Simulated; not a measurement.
The structure below was relaxed with PBEsol, no spin-orbit coupling.

Space group P-3m1 (No. 164); a = b = 2.8236 Å, c = 5.8594 Å, α = β = 90.00°, γ = 120.00°

```
atom  site  symmetry       x       y       z
----  ----  --------  ------  ------  ------
Ir      2d       3m.  0.3333  0.6667  0.2001
P       1b      -3m.  0.0000  0.0000  0.5000
```

Write out a cell with all atoms.


```xyz
3
Lattice="2.8236 0.0000 0.0000 -1.4118 2.4453 0.0000 0.0000 0.0000 5.8594" Properties=species:S:1:pos:R:3 pbc="T T T"
Ir     1.4118     0.8151     4.6867
P      0.0000     0.0000     2.9297
Ir     0.0000     1.6302     1.1727
```
This is the conventional cell.

These are small ordered cells, not random alloys; other orderings at the same x differ. Each relaxation kept the symmetry of its starting cell; stability was not tested. Run without spin polarisation: Ir2P (odd electron count).
